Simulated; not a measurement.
Cell and atoms of liquid or glassy (it is in mid-quench) Si26O36C8: The frame is taken from the quench, at a set temperature of 1485 K (mean kinetic temperature of the ramp that ends there 1566 K), run with the CHGNet potential and a short-range wall. O atoms were pushed apart under 1.9 Å during the dynamics, to hinder bonds among them. The volume is set by the preparation, not predicted. It is a model cell: composition and starting density were chosen by hand, and all elements were melted together. Levels lie close to the Fermi energy in this frame, and no moments were tried. The stretch lasted under a few ps.

```
CELL_PARAMETERS angstrom
      9.86015     0.00000     0.00000
      0.00000     9.86015     0.00000
      0.00000     0.00000     9.86015
ATOMIC_POSITIONS crystal
  Si 0.45095 0.56555 0.57181
  Si 0.36148 0.78706 0.95843
  Si 0.72700 0.14897 0.42251
  Si 0.12957 0.29944 0.44115
  Si 0.79693 0.40520 0.91061
  Si 0.98918 0.13843 0.21615
  Si 0.73900 0.62282 0.50714
  Si 0.13703 0.80415 0.28765
  Si 0.66909 0.72506 0.93557
  Si 0.86816 0.43792 0.33353
  Si 0.22420 0.11226 0.94761
  Si 0.17480 0.95943 0.75325
  Si 0.80149 0.93754 0.59526
  Si 0.39657 0.89977 0.25197
  Si 0.31673 0.46616 0.32242
  Si 0.10498 0.60020 0.92120
  Si 0.23717 0.35495 0.71901
  Si 0.08517 0.81799 0.56551
  Si 0.02114 0.54291 0.60869
  Si 0.52428 0.84471 0.57332
  Si 0.07855 0.52785 0.19953
  Si 0.89188 0.12195 0.90091
  Si 0.68046 0.86402 0.30957
  Si 0.48493 0.40132 0.08281
  Si 0.48642 0.21183 0.30154
  Si 0.90718 0.84963 0.06562
  O  0.12217 0.48703 0.03411
  O  0.68895 0.03587 0.31960
  O  0.44792 0.06249 0.23397
  O  0.83226 0.07316 0.52819
  O  0.02209 0.82875 0.40941
  O  0.33611 0.83755 0.10903
  O  0.16484 0.66691 0.19027
  O  0.27158 0.89426 0.35062
  O  0.22704 0.91362 0.60362
  O  0.12098 0.65555 0.55780
  O  0.50754 0.74276 0.90925
  O  0.01544 0.72891 0.00088
  O  0.35201 0.47671 0.66530
  O  0.45123 0.71645 0.63351
  O  0.04056 0.90559 0.17226
  O  0.79204 0.82583 0.18596
  O  0.06761 0.17299 0.35969
  O  0.20192 0.25960 0.58612
  O  0.42242 0.57155 0.41239
  O  0.35819 0.48042 0.16286
  O  0.56760 0.90810 0.71503
  O  0.62335 0.53094 0.56662
  O  0.52789 0.80500 0.26350
  O  0.92716 0.44420 0.18205
  O  0.36123 0.30183 0.35370
  O  0.05210 0.10394 0.87787
  O  0.25642 0.68763 0.89284
  O  0.57749 0.31904 0.21416
  O  0.79166 0.24296 0.84831
  O  0.27963 0.23611 0.82336
  O  0.33309 0.94647 0.86074
  O  0.81519 0.27693 0.37340
  O  0.94551 0.87572 0.66737
  O  0.86970 0.64426 0.59451
  O  0.73128 0.54218 0.32692
  O  0.56973 0.21783 0.45779
  C  0.73244 0.88746 0.86821
  C  0.95876 0.44098 0.79648
  C  0.08352 0.48333 0.76373
  C  0.69475 0.91605 0.73872
  C  0.69351 0.81656 0.47739
  C  0.13851 0.45887 0.35514
  C  0.86295 0.94130 0.92100
  C  0.01629 0.44500 0.47063
```

Calculation: PBE, scalar-relativistic without spin-orbit coupling (plane waves to 420 eV, PAW). Sampling: the zone centre alone; Fermi-Dirac width 0.1 eV; no spin polarisation. One k-point is coarse where levels lie close to the Fermi energy, as here: forces can move by some tenths of an eV/Å on a denser mesh.

### Question
What static pressure (without the ions' kinetic part) does the frame have on this sampling and cutoff?

### Answer
5.31 GPa

### Question
List the forces that the calculation returns.

### Answer

```csv
atom,Fx,Fy,Fz
Si1,2.32,-0.64,0.78
Si2,-0.29,3.13,-2.25
Si3,-1.25,3.27,1.76
Si4,-0.56,-0.13,1.22
Si5,1.67,1.10,-1.44
Si6,0.14,-0.75,-0.39
Si7,-1.58,1.78,-3.85
Si8,-1.78,3.12,-2.01
Si9,0.85,-0.58,0.50
Si10,-3.49,-1.42,2.86
Si11,0.17,1.90,-0.06
Si12,1.58,-0.88,1.30
Si13,1.03,-5.93,1.28
Si14,2.32,2.18,-2.18
Si15,2.58,0.08,1.78
Si16,1.33,2.30,-0.17
Si17,0.71,1.61,-0.27
Si18,-1.81,0.56,0.59
Si19,-4.10,1.76,1.80
Si20,-0.65,1.77,-4.23
Si21,0.05,-3.10,-4.22
Si22,-0.69,-1.43,0.44
Si23,0.32,0.76,-2.40
Si24,1.37,-0.34,-0.18
Si25,1.61,-0.80,2.48
Si26,3.19,-1.01,1.46
O27,-0.22,-1.06,2.22
O28,0.10,-2.56,-2.76
O29,-0.92,0.23,0.36
O30,0.15,4.31,-1.35
O31,1.34,-0.20,-0.17
O32,-0.07,0.65,0.59
O33,-0.47,2.98,3.20
O34,-2.85,-1.83,-0.11
O35,-1.27,-1.32,-1.12
O36,2.92,4.17,0.43
O37,-0.42,-0.70,0.67
O38,-1.09,-1.92,-1.42
O39,-0.71,-2.08,0.70
O40,-1.55,-2.02,0.51
O41,0.45,0.41,0.41
O42,-0.78,-0.26,0.48
O43,0.48,-1.44,-0.82
O44,-0.38,0.21,-1.08
O45,-2.30,-1.42,-1.98
O46,0.37,0.21,0.10
O47,-2.88,1.32,0.71
O48,-2.77,-1.01,1.92
O49,1.63,0.40,-0.02
O50,1.19,1.12,-0.15
O51,-2.56,0.91,0.18
O52,1.93,2.35,0.73
O53,-2.61,-1.96,-0.12
O54,-1.34,-0.04,-2.24
O55,0.21,-1.75,0.14
O56,0.06,-0.31,1.33
O57,-1.46,-0.38,0.60
O58,0.66,1.21,-1.32
O59,2.55,-0.24,-2.85
O60,2.46,-2.10,1.13
O61,2.85,0.53,3.45
O62,1.55,-2.07,-1.31
C63,2.40,0.74,1.66
C64,-5.85,-1.63,1.79
C65,4.63,0.49,1.68
C66,1.73,1.40,2.41
C67,1.25,-1.72,3.22
C68,1.10,0.21,0.16
C69,-3.38,1.16,-1.03
C70,-1.13,-3.31,-5.50
```
(forces in eV/Å)
